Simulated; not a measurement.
Starting geometry of a relaxation of a model of amorphous Co₂₇Ta₅B₁₇, as a machine-learned potential (CHGNet) left it. It is a model cell: composition and starting density were chosen by hand, and all elements were melted together.

```xyz
49
Lattice="7.7673 0.0000 0.0000 0.0000 7.7673 0.0000 0.0000 0.0000 7.7673" Properties=species:S:1:pos:R:3 pbc="T T T"
Co     2.0323     0.5223     5.6071
Co     6.1341     4.7507     0.7865
Co     4.7762     3.3976     5.2654
Co     6.6886     1.9377     3.8721
Co     1.4165     5.5895     5.3330
Co     7.0681     6.9741     7.4869
Co     7.5387     2.6766     0.4028
Co     6.4091     1.6347     6.2966
Co     7.5679     7.5947     5.2008
Co     4.5901     2.2433     2.7621
Co     2.6129     3.5324     1.5849
Co     1.8805     7.3105     0.7784
Co     6.0494     4.4761     3.4205
Co     6.4734     0.8457     1.6877
Co     4.1402     0.1442     1.5858
Co     7.7065     6.2857     2.0118
Co     3.8101     0.1015     7.0144
Co     0.9276     2.8948     5.7221
Co     4.0445     5.9733     5.4795
Co     2.9708     4.0655     6.7901
Co     3.4418     4.9672     3.3447
Co     4.4536     0.9365     4.8823
Co     0.9146     1.6108     2.2273
Co     2.6126     2.2744     3.9647
Co     3.7938     5.5909     0.8290
Co     2.0657     1.8727     7.7515
Co     6.5120     5.3928     5.6729
Ta     0.7253     4.0146     3.2377
Ta     4.6853     2.5384     0.1967
Ta     0.8629     4.8384     0.0421
Ta     2.2448     7.2808     3.3360
Ta     5.4726     6.9308     3.5261
B      5.7534     6.7008     1.1897
B      7.6500     0.1359     3.2301
B      0.8135     1.3410     4.2439
B      6.3562     2.9845     2.0303
B      3.2201     2.1009     6.0581
B      2.6564     6.2066     6.9391
B      6.8801     3.4785     5.0829
B      2.5800     4.0480     4.8577
B      4.9187     4.7246     6.8802
B      5.5547     0.3850     0.0019
B      6.4301     3.6725     6.7865
B      4.6610     4.0866     1.9883
B      1.0971     7.0164     6.7345
B      5.6484     7.4194     6.0202
B      2.8186     1.5326     1.9279
B      1.9963     5.5161     1.9119
B      7.6364     6.0543     3.9867
```

Method: PBE, scalar-relativistic without spin-orbit coupling (plane waves to 420 eV, PAW). Sampling: one k-point at (1/4, 1/4, 1/4); Fermi-Dirac width 0.1 eV; collinear spin, started from moments on atoms; no Hubbard U, moments started parallel, and no other order was tried (at the end a net moment of 9.5 μB, with unpaired spins of both signs, a broken-symmetry state; no other order was tried). One k-point is coarse where levels lie close to the Fermi energy, as here: forces can move by some tenths of an eV/Å on a denser mesh. The cell may change its volume and shape.

Bonds are counted up to Co-Co 3.12 Å, Co-Ta 3.26 Å, Co-B 2.56 Å, Ta-Ta 3.74 Å, Ta-B 2.79 Å, B-B 2.08 Å.

Task: What does the relaxation do?

Result: The energy falls by 42 meV/atom in 14 steps, and the largest force component goes from 0.78 to 0.009 eV/Å. Self-consistency was reached. The volume changes by +0.2 %, to 469.4 Å³ (the energy change holds a step of up to some meV/atom where a fresh plane-wave basis is taken at the new cell). Stress components of up to 0.0 GPa stay. Mean coordination at one set of cut-offs (metal atoms count anions alone where O, N, F or Cl are present): Co 13.19 to 13.48, Ta 17.00 to 17.20, B 8.41 to 8.47.

Task: Which 12 atoms move most, and how (Å, apart from the cell's own change and a common shift)?

Result: 
```tsv
atom	dx	dy	dz
Co6	0.16	0.31	0.22
B47	-0.01	-0.23	-0.31
Co7	-0.20	-0.22	-0.02
Co26	-0.26	-0.05	-0.12
Co15	0.03	-0.25	0.05
B40	0.06	0.22	-0.04
Co25	0.08	-0.08	-0.20
Ta32	-0.04	0.11	0.18
Co18	-0.03	-0.12	-0.17
Co1	0.11	-0.13	-0.09
Co27	0.01	0.13	0.14
Co21	0.14	0.02	-0.13
```
